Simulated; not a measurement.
```
CELL_PARAMETERS angstrom
      4.07765     0.00000     0.00000
      0.00000     4.07765     0.00000
      0.00000     0.00000    38.07110
ATOMIC_POSITIONS crystal
  Mg 0.00000 0.00000 0.04326
  Se 0.50000 0.00000 0.08459
  Mg 0.50000 0.50000 0.12587
  Se 0.00000 0.50000 0.16714
  Mg 0.00000 0.00000 0.20841
  Se 0.50000 0.00000 0.24968
  Mg 0.50000 0.50000 0.29096
  Se 0.00000 0.50000 0.33223
  Mg 0.00000 0.00000 0.37350
  Se 0.50000 0.00000 0.41478
  Mg 0.50000 0.50000 0.45611
  Se 0.00000 0.50000 0.49702
  Hg 0.00000 0.00000 0.54249
  S  0.50000 0.00000 0.58389
  Hg 0.50000 0.50000 0.62536
  S  0.00000 0.50000 0.66679
  Hg 0.00000 0.00000 0.70824
  S  0.50000 0.00000 0.74968
  Hg 0.50000 0.50000 0.79113
  S  0.00000 0.50000 0.83258
  Hg 0.00000 0.00000 0.87401
  S  0.50000 0.00000 0.91548
  Hg 0.50000 0.50000 0.95688
  Se 0.00000 0.50000 0.00235
```

Levels used, each named beside its values: PBE (plane waves to 420 eV, PAW); HSE06 (plane waves to 420 eV, PAW); HSE06 with spin-orbit coupling (plane waves to 420 eV, PAW). Geometries and values that name no level are of the first. Values not marked SOC have no spin–orbit coupling. Its k-point mesh 8×8×1, Fermi–Dirac width 0.01 eV. HSE06 ran on meshes of its own (4×4×1, 5×5×3, 4×4×3); its edges and gaps are taken over the mesh and over extra points off it, mostly where PBE has its edges.

### Question
This cell holds two materials in layers. Name them, and give its gap and band alignment.

### Answer
A (001) superlattice of 6 double layers of MgSe and 6 of HgS (both in the zinc blende type), in-plane lattice that of Ge; the last plane of HgS is replaced by that of MgSe, so both interfaces are alike; the cell holds Mg6Se7Hg6S5 (MgSe and HgS held in this type, which need not be the stable form). Offsets are the edge of HgS less that of MgSe.
The strain of bulk MgSe held on this lattice, in plane and along the normal is -3.81 %, then +4.82 %, the strain of bulk HgS held on this lattice, in plane and along the normal comes out as -3.76 %, then +5.35 % and the PBE gap of the superlattice over the mesh and listed points off it comes out as under 0.05 eV, a closing that PBE's small gaps can cause. The HSE06 gap of the superlattice over the mesh and listed points off it is 0.77 eV and the HSE06+SOC gap of the superlattice over the mesh and listed points off it comes out as 0.76 eV. The valence offset with the HSE06 line-up is +0.92 eV and the conduction offset with the HSE06 line-up is -2.34 eV. The valence offset (HSE06+SOC) is +0.85 eV and the conduction offset (HSE06+SOC) comes out as -2.30 eV. The alignment (HSE06+SOC) is type I (straddling).
